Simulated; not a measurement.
**Au, element substitutions**

The parent structure is Au in the fcc (Cu type) structure (space group Fm-3m, No. 225; a = 4.0833 Å).

Each row replaces one element on all its sites; cell and atoms are relaxed.

Computed with PBEsol, PAW, 420 eV (scalar-relativistic without spin-orbit coupling), earlier PAW set.

Base values:

The volume per atom comes out as 17.02 Å³.

### Question
The aim is a volume per atom between 13.27 Å³ and 14.75 Å³. Which of these changes reaches it?
A. Au → Ag
B. Au → H
C. Au → P

### Answer
C, Au → P. It gives 13.98 Å³; Au → Ag gives 16.67 Å³; Au → H gives 2.91 Å³. Changes not listed may reach it too

Stability against distortions was not tested. As relaxed here, P is a hypothetical phase, not in the database extracts checked. The fcc H is hypothetical too: a metal of single atoms, whereas hydrogen at ambient pressure consists of H₂ molecules.
